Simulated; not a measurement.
Levels about the gap of amorphous Si₁₆C₂₄N₁₆ (56 atoms in a cell of 708 Å³, 2.26 g/cm³; zone centre alone, so wide bands show as single levels with stretches between that a denser mesh fills), at the geometry that PBE relaxed, where it gives 0.0 GPa on a denser mesh. The participation number counts the atoms over which a state spreads; weights are charges in smoothed Voronoi cells. The levels come from a single point, so bond lengths are those of that geometry. Method of the levels: r2SCAN, scalar-relativistic without spin-orbit coupling. Sampling: the zone centre alone; Fermi-Dirac width 0.01 eV; collinear spin, started from moments on atoms (the moments died out). The spacing between the highest filled and lowest empty level is far above the smearing width, but the bands' dispersion away from the zone centre is not sampled, so it is a value of this cell and this one k-point, not a converged gap.

The cell was made by melting and quenching with the CHGNet potential and then relaxed with DFT. N atoms were pushed apart under 1.9 Å during the dynamics, to hinder bonds among them. The hot cell started wider than the set density and was brought back towards it in steps. It is the lowest in DFT energy of 2 quenches. It is a model cell: composition and starting density were chosen by hand, and all elements were melted together. No dispersion term was used. Its density started from a set value of 2.10 and ended at 2.26 g/cm³. The simulated quench (nominally 470 K/ps over its main leg) is rapid and tends to freeze in more defects than a deposited or slowly cooled glass has. One small periodic cell is one sample of the glass; other quenches scatter about these values. Volume and shape were free in the relaxation. On a 2×2×2 Γ-centred mesh force components of up to 0.40 eV/Å stay, since the relaxation ran on the zone centre alone.

```tsv
E - E(highest filled), eV	filling	spin	participation number	largest on	weight C	weight N	weight Si
-0.61	filled	up	19.9	C, 3 neighbours	0.63	0.22	0.15
-0.44	filled	up	24.1	C, 3 neighbours	0.57	0.22	0.21
-0.44	filled	dn	24.0	C, 3 neighbours	0.57	0.22	0.21
-0.20	filled	dn	10.4	C, 3 neighbours	0.55	0.20	0.24
-0.20	filled	up	10.4	C, 3 neighbours	0.55	0.20	0.24
0.00	filled	dn	23.5	N, 2 neighbours	0.54	0.30	0.16
0.00	filled	up	23.6	N, 2 neighbours	0.54	0.30	0.16
0.47	empty	up	12.4	C, 3 neighbours	0.62	0.17	0.22
0.48	empty	dn	12.4	C, 3 neighbours	0.62	0.17	0.22
0.84	empty	dn	22.9	C, 3 neighbours	0.57	0.22	0.21
0.84	empty	up	22.9	C, 3 neighbours	0.57	0.22	0.21
1.09	empty	dn	7.7	C, 2 neighbours	0.41	0.36	0.23
1.09	empty	up	7.7	C, 2 neighbours	0.41	0.36	0.23
1.30	empty	up	25.6	C, 3 neighbours	0.53	0.22	0.25
```

Most localised among these is the empty level at +1.09 eV, on a C atom, which has 2 neighbours (N 1.18 Å, Si 2.11 Å).
